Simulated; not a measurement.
Worked example: self-consistent single point of MnBe3 (P4mm, 4 atoms in the cell) in the unnamed code.

Method: LDA (PW92), harder PAW files (source: dft) made with PBE (plane waves; the unnamed code).

The change in words: lattice scaled by 0.98; basis.ecutwfc: 420 eV → 1150 eV; hamiltonian.pseudopotentials: {kind: paw} (the program's default PAW files) → {kind: paw, source: dft}. Reference geometry:
```xyz
4
Lattice="3.2355 0.0000 0.0000 0.0000 3.2355 0.0000 0.0000 0.0000 3.2355" Properties=species:S:1:pos:R:3 pbc="T T T"
Be     0.0500     1.6177     1.6177
Be     1.6177     0.0000     1.6177
Be     1.6177     1.6177     0.0000
Mn     0.0000     0.0000     0.0000
```
Moments meant for the start (each program seeds them in its own way; μB, in the order of the atoms Be Be Be Mn): 0.0 0.0 0.0 4.0.

Reference input (self-consistent single point, DFT, LDA (PW92), plane waves, default PAW files made with PBE): basis.ecutwfc = 420 eV; kpoints.mp_grid.grid = 8 8 8; hamiltonian.xc = lda; hamiltonian.pseudopotentials = {kind: paw} (the program's default PAW files); magnetization.spin_polarized = true; scf.occupations.method = gaussian; scf.occupations.width = 0.1 eV. This run's input differs from it in these lines:

Unnamed-code input:
```diff
@@ -2,5 +2,5 @@
   lattice:
-    - [3.235481, 0.000000, 0.000000]
-    - [0.000000, 3.235481, 0.000000]
-    - [0.000000, 0.000000, 3.235481]
+    - [3.170771, 0.000000, 0.000000]
+    - [0.000000, 3.170771, 0.000000]
+    - [0.000000, 0.000000, 3.170771]
   atoms:
@@ -11,3 +11,3 @@
 basis:
-  ecutwfc: 420.0
+  ecutwfc: 1150.0
 kpoints:
@@ -16,3 +16,3 @@
   xc: lda
-  pseudopotentials: { kind: paw }
+  pseudopotentials: { kind: paw, source: dft }
 magnetization:
```

The program printed (abridged):

```
SCF iter   1: F=—  HF=-5036.469458 eV  |F-HF|=—  |Δ(HF+E_count)|=         —  Δρ=2.09e-1 (↑2.09e-1 ↓1.33e-1)  dr2=2.24e0  dr2_m=8.38e0  M=0.819 μB ∫|m|=1.030 μB  β_m=0.30  ethr=3.10e-3  ⟨swp⟩=5.0  Hψ=14111  notcnv=0
Mixer restart at iter 1: flushing history
all-band conjugate gradients solve this SCF's bands
preconditioner: auto → none
   [... lines left out ...]
SCF iter  10: F=—  HF=-5034.328337 eV  |F-HF|=—  |Δ(HF+E_count)|=   3.47e-8  Δρ=9.35e-6 (↑9.35e-6 ↓5.35e-6)  dr2=8.42e-8  dr2_m=1.53e-9  M=0.734 μB ∫|m|=0.883 μB  β_m=0.81  ethr=8.26e-10  ⟨swp⟩=2.1  Hψ=3819  notcnv=0  defer=223
SCF iter  11: F=-5034.328337 eV  HF=-5034.328337 eV  |F-HF|=1.50e-9  |Δ(HF+E_count)|=   2.51e-8  Δρ=1.34e-6 (↑7.86e-7 ↓1.34e-6)  dr2=1.68e-9  dr2_m=6.54e-11  M=0.734 μB ∫|m|=0.883 μB  ethr=3.12e-10  ⟨swp⟩=7.0  Hψ=12317  notcnv=0
SCF 1 converged in 11 iterations: F = -5034.328337 eV  dr2 = 1.68e-9
Magnetization: 0.7338 μB (13.8669 up, 13.1331 down)
Absolute magnetization: 0.8830 μB (∫|ρ↑−ρ↓|, with the PAW one-centre terms)
Spin contamination: 0.0136 ħ² per cell (⟨S²⟩ above its minimum at these occupations)
Per-site moments (μB) at R_I (Å): [(-0.016198256981085485, 0.9106748424347287), (-0.016182758330699706, 0.9106748424347287), (-0.016182758330699532, 0.9106748424347287), (0.757478271405697, 0.9248553912219808)]
Free energy (F): -5034.328337 eV
Internal energy: -5034.317385 eV  (E = F + TS)
E sigma→0 (E₀):  -5034.322861 eV
Entropy (-TS):   -0.010952 eV (-2.738 meV/atom)
Fermi energy:    13.222586 eV
--- Forces (eV/Å), atoms counted from 1 ---
  atom   1  Be    -0.41801420    -0.00000000     0.00000000
   [... lines left out ...]
  atom   4  Mn     0.19615197     0.00000000     0.00000000
--- Stress (GPa, compression-positive) ---
        2.166800       0.000000       0.000000
        0.000000       2.207761       0.000000
        0.000000       0.000000       2.207761
  P = ⅓ Tr σ = 2.1941 GPa (21.941 kbar)
  The stress holds the Pulay correction. Without it, at fixed plane waves, as pw.x and ABINIT print it: P = 2.1899 GPa
```

The run converged in 11 iterations. Against the reference run the pressure goes from -7.83 to 2.19 GPa, the largest force goes from 0.378 to 0.418 eV/Å and the size of the net moment moves little (0.20 to 0.18 μB/atom).

The starting cell comes from a database of computed structures (which also holds hypothetical and non-ambient phases and stackings), without a prior relaxation at this level. Its lattice was rescaled by up to half a per cent. One atom was moved a little off its site on purpose. For this run, on top of that: lattice scaled by 0.98. The moments shrank to a small part of their start, a low-spin state that need not be the lowest. The unnamed code's pressure includes its estimate of the finite-basis (Pulay) stress.
